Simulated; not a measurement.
A self-consistent single point of AlN (Fm-3m, 2 atoms in the cell) with the unnamed code.

Level of theory: LDA (PW92), default PAW files made with PBE (plane waves; the unnamed code).

```
AlN
1.0
    0.00000     2.04469     2.04469
    2.04469     0.00000     2.04469
    2.04469     2.04469     0.00000
Al N
1 1
Direct
  0.50000   0.50000   0.50000
  0.00000   0.00000   0.00000
```

Reference input (self-consistent single point, DFT, LDA (PW92), plane waves, default PAW files made with PBE): basis.ecutwfc = 30.9 Ry; kpoints.mp_grid.grid = 10 10 10; hamiltonian.xc = lda; hamiltonian.pseudopotentials = {kind: paw} (the program's default PAW files); scf.occupations.method = fixed. This run's input differs from it in these lines:

Unnamed-code input:
```diff
@@ -11,3 +11,3 @@
 kpoints:
-  mp_grid: { grid: [10, 10, 10] }
+  mp_grid: { grid: [18, 18, 18], shift: [0.5, 0.5, 0.5] }
 hamiltonian:
```

The program printed (abridged):

```
SCF iter   1: F=—  HF=-889.622609 eV  |F-HF|=—  |Δ(HF+E_count)|=         —  Δρ=9.09e-3  dr2=1.46e-2  ethr=1.77e-3  ⟨swp⟩=4.2  Hψ=28672  notcnv=0  defer=830
all-band conjugate gradients solve this SCF's bands
preconditioner: auto → none
SCF iter   2: F=—  HF=-889.618214 eV  |F-HF|=—  |Δ(HF+E_count)|=   4.39e-3  Δρ=4.55e-3  dr2=1.68e-3  ethr=1.82e-4  ⟨swp⟩=2.3  Hψ=10652  notcnv=0  defer=1136
SCF iter   3: F=—  HF=-889.617658 eV  |F-HF|=—  |Δ(HF+E_count)|=   5.56e-4  Δρ=1.59e-3  dr2=1.66e-4  ethr=2.10e-5  ⟨swp⟩=2.5  Hψ=7437  notcnv=0  defer=1075
SCF iter   4: F=—  HF=-889.617581 eV  |F-HF|=—  |Δ(HF+E_count)|=   7.76e-5  Δρ=1.66e-4  dr2=1.52e-6  ethr=2.08e-6  ⟨swp⟩=3.0  Hψ=7114  notcnv=0  defer=1112
SCF iter   5: F=—  HF=-889.617581 eV  |F-HF|=—  |Δ(HF+E_count)|=   1.37e-7  Δρ=9.38e-6  dr2=5.42e-9  ethr=1.89e-8  ⟨swp⟩=2.0  Hψ=6836  notcnv=0  defer=138
SCF iter   6: F=-889.617581 eV  HF=-889.617581 eV  |F-HF|=1.01e-11  |Δ(HF+E_count)|=   1.14e-9  Δρ=6.02e-7  dr2=2.92e-11  ethr=6.78e-11  ⟨swp⟩=3.6  Hψ=22411  notcnv=0
SCF 1 converged in 6 iterations: F = -889.617581 eV  dr2 = 2.92e-11
Free energy (F): -889.617581 eV
Internal energy: -889.617581 eV  (E = F + TS)
E sigma→0 (E₀):  -889.617581 eV
Fermi energy:    10.449217 eV
--- Forces (eV/Å), atoms counted from 1 ---
  atom   1  Al     0.00000000     0.00000000     0.00000000
  atom   2  N     -0.00000000    -0.00000000    -0.00000000
--- Stress (GPa, compression-positive) ---
      -14.342106      -0.000270      -0.000270
       -0.000270     -14.342106      -0.000270
       -0.000270      -0.000270     -14.342106
  P = ⅓ Tr σ = -14.3421 GPa (-143.421 kbar)
  The stress holds the Pulay correction. Without it, at fixed plane waves, as pw.x and ABINIT print it: P = -15.0292 GPa
```

The run converged in 6 iterations. Against the reference run the free energy is nearly the same (within 1 meV/atom), the pressure hardly changes (-14.35 to -14.34 GPa) and the gap on the mesh goes from 4.151 to 4.213 eV.

The starting cell comes from a database of computed structures (which also holds hypothetical and non-ambient phases and stackings), without a prior relaxation at this level. Its lattice was rescaled by up to half a per cent. The unnamed code's pressure includes its estimate of the finite-basis (Pulay) stress. Without the estimate this run gives -15.03 GPa. Another mesh or the band path of this cell gives a smaller gap, so this value is not converged in the mesh.

The mesh has a lower symmetry than the crystal, so small forces and shears that the space group forbids can appear.

The shifted mesh leaves out Γ, where the valence band has its top, and also misses the bottom of the conduction band (lowest empty level 14.66 eV, against 14.61 eV on the reference mesh). The second miss makes most of the difference, so a denser mesh can still give a larger gap than a Γ-centred one.
